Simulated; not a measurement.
A 73-atom cell of O interstitial in rutile SnO2, charge 0, off equilibrium (a step of a relaxation). Method: PBE, PAW (plane waves to 420 eV). 2×2×2 shifted k-points, no spin polarisation. The relaxation began from the geometry relaxed at the charge before, with small random moves. Other starts of this defect can end lower.

```
73
Lattice="9.655 0.000 0.000 0.000 9.655 0.000 0.000 0.000 9.715" Properties=species:S:1:pos:R:3 pbc="T T T"
Sn    -0.040     0.091    -0.084
Sn     2.423     2.421     1.586
O      0.937     3.893     1.599
O      1.448     1.596    -0.070
O      3.384     3.369    -0.017
O      3.926     0.963     1.589
Sn    -0.065     0.078     3.307
Sn     2.417     2.423     4.838
O      0.929     3.883     4.860
O      1.468     1.488     3.219
O      3.354     3.347     3.218
O      3.898     0.951     4.830
Sn     0.043    -0.010     6.469
Sn     2.444     2.462     8.068
O      0.957     3.942     8.073
O      1.504     1.495     6.465
O      3.371     3.365     6.444
O      3.895     0.938     8.091
Sn     0.016     4.845    -0.011
Sn     2.498     7.190     1.604
O      0.505     8.185     2.059
O      1.501     6.334     0.001
O      3.510     8.065    -0.037
O      3.948     5.737     1.604
Sn     0.032     4.830     3.231
Sn     2.424     7.248     4.837
O      0.949     8.745     4.854
O      1.636     6.167     3.248
O      3.351     8.189     3.208
O      3.937     5.793     4.849
Sn     0.011     4.859     6.464
Sn     2.442     7.261     8.086
O      0.950     8.741     8.083
O      1.496     6.332     6.466
O      3.353     8.194     6.459
O      3.900     5.752     8.078
Sn     4.862     0.004    -0.021
Sn     7.258     2.433     1.607
O      5.790     3.898     1.606
O      6.341     1.488    -0.017
O      8.200     3.349    -0.019
O      8.748     0.931     1.610
Sn     4.843     0.017     3.221
Sn     7.240     2.447     4.855
O      5.771     3.910     4.848
O      6.335     1.491     3.230
O      8.206     3.341     3.232
O      8.713     0.976     4.910
Sn     4.827     0.023     6.460
Sn     7.243     2.444     8.073
O      5.782     3.917     8.078
O      6.290     1.521     6.462
O      8.171     3.393     6.467
O      8.709     0.966     8.029
Sn     4.869     4.841    -0.020
Sn     7.269     7.266     1.628
O      5.792     8.749     1.611
O      6.340     6.336    -0.007
O      8.197     8.219    -0.006
O      8.717     5.750     1.620
Sn     4.845     4.822     3.231
Sn     7.223     7.242     4.861
O      5.743     8.730     4.853
O      6.319     6.299     3.227
O      8.078     8.236     3.292
O      8.753     5.793     4.835
Sn     4.837     4.853     6.463
Sn     7.266     7.271     8.090
O      5.804     8.761     8.065
O      6.324     6.317     6.483
O      8.194     8.183     6.464
O      8.740     5.790     8.094
O      1.428    -0.561     1.222
```

### Question
Which atoms (counted from 1) feel the largest forces, and how much energy is released from this step to the end of the relaxation?

### Answer

| atom | Fx | Fy | Fz | size (eV/Å) |
|---|---|---|---|---|
| O21 | 0.48 | 0.52 | -0.21 | 0.74 |
| O73 | -0.21 | -0.39 | 0.01 | 0.44 |
| Sn7 | -0.12 | -0.16 | 0.01 | 0.20 |
| O65 | -0.13 | 0.09 | 0.04 | 0.17 |
| Sn1 | 0.05 | 0.11 | -0.03 | 0.12 |
From this step to the end, relaxation lowers the energy by 0.047 eV.
